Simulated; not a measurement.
## Ideal cubic anti-perovskite Mn3GeN under a change: pressure 10 GPa

The parent structure is Mn3GeN in the anti-perovskite structure (space group Pm-3m, No. 221; a = 3.7162 Å; ferromagnetic with small moments; an idealised cubic cell built from the prototype, whereas the real nitride is tetragonally distorted at room temperature).

It is then changed as follows: a hydrostatic pressure of 10 GPa.

Calculations: plane-wave PAW DFT at the PBEsol level (unnamed code 420 eV), scalar-relativistic without spin-orbit coupling. Settings: 13×13×13 k-points, 0.05 eV Fermi–Dirac smearing.

The volume per atom falls by 0.348 Å³ (10.26 Å³ → 9.92 Å³) and the lattice parameter a falls by 0.042 Å (3.716 Å → 3.674 Å). The shortest interatomic distance drops by 0.021 Å (1.858 Å → 1.837 Å) and the enthalpy H = E + PV relative to the base's energy is +0.63 eV/atom. The band gap remains zero and the magnetic state remains ferromagnetic. The largest site moment falls slightly (0.65 μB → 0.60 μB).

Cost of the whole job for the changed cell (relaxation, final SCF and bands): about 100 core-seconds (a rough figure).

Other magnetic orders, which the real material may have, were not ruled out. Load acts through the strain it causes; cell and atoms are relaxed under it. No phonon test of stability was made. No other phases were tried under pressure.
